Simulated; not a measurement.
The reference is AlAs in the zinc blende structure (space group F-43m, No. 216; a = 5.728 Å). Axes: x, y, z lie along the cube axes.

Level of theory: PBE (PAW; 420 eV plane waves; scalar-relativistic without spin-orbit coupling).

Before the change:

```
Quantity                                     Value
-----------------------------  -------------------
Shortest interatomic distance             248.0 pm
Smallest direct gap                        1.78 eV
Valence-band top at Γ          0.00, 0.00, 0.00 eV
Band gap                                   1.50 eV
```

The change: a free-standing slab of 5 layers (10 atoms, 2 a layer) is cut normal to [110], with 15 Å of vacuum and the in-plane cell held at bulk.

Task: How does this affect the shortest interatomic distance?

Result: The shortest interatomic distance drops by 3.98 pm (248.0 pm → 244.1 pm).

Task: What does the calculation give for the smallest direct gap after the change?

Result: The smallest direct gap shrinks by 0.46 eV, from 1.78 eV to 1.32 eV.

Task: What happens to the valence-band top at Γ?

Result: The valence-band top at Γ (three highest levels, from the VBM) changes from 0.00, 0.00, 0.00 eV to 0.00, -0.28, -0.34 eV.

Task: Predict the new gap character.

Result: The gap character amounts to indirect, Γ → X.

Task: Predict the new band gap.

Result: The band gap shrinks by 0.68 eV, from 1.50 eV to 0.82 eV.

Stability against distortions was not tested. Labels are those of the standard path for the cell's own space group.
